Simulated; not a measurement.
A structure of fcc Pt (0 0 1) on cubic KTaO3 (0 0 1) (film strained to the substrate, started from cuts of the bulks and a machine-learned relaxation; slabs K3Ta4O11 and Pt12, which can lie off the formulas) off equilibrium:

```xyz
30
Lattice="4.0246 0.0000 0.0504 0.0000 4.0246 -0.0345 0.3415 1.1071 27.7259" Properties=species:S:1:pos:R:3 pbc="T T T"
K      0.1118     4.0383     3.5094
Ta     2.2002     2.0566     1.6274
O      0.0857     1.9554     1.4900
O      2.1035     3.9616     1.4952
O      2.0960     1.9934     3.5148
K      0.0408     4.0432     7.5909
Ta     2.0793     2.0242     5.6443
O      0.0616     2.0136     5.5113
O      2.0748     4.0266     5.5193
O      2.0503     2.0334     7.5705
K      0.0156     4.0551    11.6514
Ta     2.0322     2.0425     9.6758
O      0.0113     2.0488     9.5789
O      2.0262     4.0648     9.5869
O      1.9857     2.0861    11.6198
Ta     2.0682     1.9985    13.6575
O     -0.0712     2.1327    13.5350
O      1.9342     4.1384    13.5444
Pt     1.7453     4.3431    18.2954
Pt     3.7601     2.3336    18.3390
Pt     3.7947     4.3141    16.4955
Pt     1.8061     2.2750    16.3105
Pt     1.6572     4.4103    22.1988
Pt     3.6684     2.3983    22.2401
Pt     3.7119     4.3825    20.2656
Pt     1.6985     2.3709    20.2817
Pt     1.5747     4.4393    26.0221
Pt     3.5691     2.4419    26.0833
Pt     3.6246     4.4320    24.1720
Pt     1.6088     2.4163    24.1606
```

The numbers are results of PBE (plane waves to 420 eV, PAW), not measurements. Spin–orbit coupling is left out; the runs are not spin-polarised. Its k-point mesh 8×8×1, Fermi–Dirac width 0.05 eV.

Task: What forces act on the atoms (eV/Å, in the order given), and what is the pressure?

Result: 
```csv
atom,Fx,Fy,Fz
K1,-0.001,-0.019,-0.080
Ta2,-0.099,-0.099,-0.334
O3,0.097,0.013,-0.050
O4,0.000,0.055,-0.052
O5,0.036,0.012,0.037
K6,-0.001,0.010,0.013
Ta7,0.030,0.018,-0.076
O8,0.004,0.015,0.116
O9,0.003,-0.007,0.117
O10,-0.011,0.010,-0.235
K11,-0.043,0.046,0.020
Ta12,0.030,-0.027,0.663
O13,-0.029,0.007,-0.140
O14,-0.002,0.034,-0.140
O15,-0.043,0.046,-0.918
Ta16,-0.052,0.035,0.635
O17,0.016,-0.142,0.052
O18,0.141,-0.024,0.052
Pt19,0.001,-0.026,0.233
Pt20,-0.003,-0.010,0.241
Pt21,0.001,-0.006,-0.417
Pt22,-0.093,0.114,-0.021
Pt23,-0.022,0.014,0.024
Pt24,0.030,-0.037,-0.002
Pt25,0.003,-0.025,-0.074
Pt26,0.005,0.008,0.082
Pt27,0.089,-0.074,0.269
Pt28,-0.079,0.066,0.293
Pt29,-0.017,-0.014,-0.085
Pt30,0.008,0.006,-0.222
```

Pressure: -3.15 GPa.
